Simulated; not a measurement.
Competing configurations of interstitial O in bcc Nb, charge 0, each relaxed. Neighbours of the defect centre in Å:

A. started at octahedral site: Nb 2.03, Nb 2.03, Nb 2.29, Nb 2.29, Nb 2.29, Nb 2.29
B. started at void with 4Nb nearest: Nb 2.04, Nb 2.04, Nb 2.04, Nb 2.04

These are PBE, PAW (plane waves to 420 eV) values and carry that method's errors. Set-up: 54-site cell; 4×4×4 shifted k-points; energies good to tenths of an eV; the relaxation kept the symmetry of the starting site.

A is the lowest of those found; B lies 0.96 eV above it.
